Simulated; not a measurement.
## Dislocation cores: InP (zinc blende), 30 degree partial dipole on the glide set

Level of theory: PBE (plane waves to 420 eV, PAW).

Two lines of opposite Burgers vector (2.433 Å) along the third cell vector, in a periodic array with alternating signs; 96 atoms, 1 lattice period(s) along the line, lines started 14.599 Å apart from the isotropic elastic field, cell sheared by the plastic strain and held. Neutral cell; one period admits no reconstruction along the line. Start: start 0.1 of the period along x, slip sign +1, 1 period. k-points: Γ-centred 1×1×5 mesh; occupations: Fermi-Dirac, 0.050 eV; spin polarisation not allowed. No spin-orbit coupling.

Only a few starting structures were tried, so a lower one may exist.

```
Quantity                                                                                                                                                         Result
---------------------------------------------------------------------------------------------------------------------------  ------------------------------------------
energy over the perfect cell per length of line (core and elastic energy of this array, and the fault between the partials)                                  0.316 eV/Å
distance between the nearest two lines after relaxation                                                                                                          14.6 Å
pressure of the held cell                                                                                                                                      0.15 GPa
place of the lines against their start                                                                                                               moved by about 2 Å
number of neighbours within 3.070 Å                                                                                          3 for 1 atom, 4 for 94 atoms, 5 for 1 atom
mean In-P distance (least to greatest)                                                                                                         2.585 Å (2.498 to 3.055)
Kohn-Sham gap of the cell on its k-mesh                                                                                                                         0.28 eV
weight of the highest filled level on the atoms near the cores                                                                                                     0.56
weight of the lowest empty level on the atoms near the cores                                                                                                       0.52
```
